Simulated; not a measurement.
# 2 layers of WTe2, started at parallel, shifted by (1/3,2/3) (WTe2 trigonal-prismatic (1H), a metastable form; facing atoms over hollows or bridges)

Levels used, each named beside its values: PBE+D3(BJ) (plane waves to 420 eV, PAW); PBE+D3(BJ) with spin-orbit coupling (plane waves to 420 eV, PAW); HSE06 (plane waves to 420 eV, PAW). Geometries and values that name no level are of the first. Values not marked SOC have no spin–orbit coupling. Its k-point mesh 9×9×1, Fermi–Dirac width 0.01 eV. HSE06 ran on meshes of its own (9×9×1); its edges and gaps are taken over the mesh and over extra points off it, mostly where PBE has its edges. A dipole correction is on.

- gap between facing atomic planes: 3.26 Å
- step of the vacuum level across the stack (top less bottom): -0.08 eV
- interaction energy of the frozen layers: -36.1 meV/Å²
- interaction energy without the D3 term at this geometry: +5.9 meV/Å²
- PBE gap over the mesh and listed points off it: 1.11 eV, direct
- valence and conduction edges under the vacuum level of the lower face: 4.64 and 3.53 eV
- HSE06 gap at the same geometry: 1.52 eV
- PBE+SOC gap at the same geometry: 0.76 eV

```yaml
crystal:
  lattice:
    - [3.51016, 0.00000, 0.00000]
    - [-1.75508, 3.03989, 0.00000]
    - [0.00000, 0.00000, 28.34000]
  atoms:
    - { symbol: Te, position: [0.66667, 0.33333, 0.31395] }
    - { symbol: W, position: [0.33333, 0.66667, 0.37830] }
    - { symbol: Te, position: [0.66667, 0.33333, 0.44251] }
    - { symbol: Te, position: [0.00000, 0.00000, 0.55743] }
    - { symbol: W, position: [0.66667, 0.33333, 0.62177] }
    - { symbol: Te, position: [0.00000, 0.00000, 0.68605] }
```
